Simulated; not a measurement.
Amorphous Si30N40Cu, 71 atoms at 3.17 g/cm³, one PBE-relaxed geometry, zone centre. Methods: PBE, scalar-relativistic without spin-orbit coupling; r2SCAN, scalar-relativistic without spin-orbit coupling; HSE06, scalar-relativistic without spin-orbit coupling. Plane waves to 420 eV (r2SCAN 500 eV); exact exchange is cut at the cell's faces. In the spin-polarised cell the level spacing at the Fermi energy can part levels of unlike spin. At PBE the levels at the empty edge of the gap are localised (band-tail or defect states), and the nearest spread-out levels lie 2.5 eV apart at the zone centre.

A CHGNet melt-quench gave the starting glass, which DFT then relaxed. N atoms were pushed apart under 1.9 Å during the dynamics, to hinder bonds among them. The hot cell started wider than the set density and was brought back towards it in steps. It is the lowest in DFT energy of 2 quenches. It is a model cell: composition and starting density were chosen by hand, and all elements were melted together. No dispersion term was used. Its density started from a set value of 3.04 and ended at 3.17 g/cm³. Cooling (nominally 450 K/ps over its main leg) ran many orders faster than in experiment, which tends to leave more defects and strain. Values belong to this one cell and scatter from quench to quench. Volume and shape were free in the relaxation. On a 2×2×2 Γ-centred mesh force components of up to 0.15 eV/Å stay, since the relaxation ran on the zone centre alone.

The relaxation ran on the zone centre alone. At PBE the level spacing at the Fermi energy is 0.43 eV on a 2×2×2 Γ-centred mesh, and the spacing at the zone centre alone 0.51 eV.

Problem. What zone-centre spacing does r2SCAN give, roughly?

Solution. 0.88 eV (+0.37 eV against PBE).

Problem. What zone-centre spacing does HSE06 give, roughly?

Solution. 1.84 eV (+1.33 eV against PBE).

The highest filled and the lowest empty state spread over these numbers of atoms (participation numbers): PBE: 6.8 and 5.9; r2SCAN: 6.7 and 5.2; HSE06: 7.5 and 5.1.
